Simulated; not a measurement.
# The (100) surface of LaB6 in its 1x1 cell (cut with top plane B, bottom plane 4 B), outermost plane spacing 0.83 Å in the ideal cut

Calculation: PBE (plane waves to 420 eV, PAW).

Set-up: 14 atoms, B12La2, 7.1 Å thick at the start (thin: gaps and levels are the slab's own); mesh 9x9x1; 0.1 eV smearing; dipole correction on; all atoms relaxed; symmetry of the start imposed; no spin, no spin-orbit, no U.

```
Quantity                                                                             Value
-----------------------------------------------------------  -----------------------------
surface energy (mean of two unlike faces)                                        3.45 J/m²
surface energy before relaxation (mean of two unlike faces)                      3.58 J/m²
work function of the top face                                                      5.61 eV
energy released by relaxation                                                      0.28 eV
cost                                                         very roughly 110 core-seconds
```
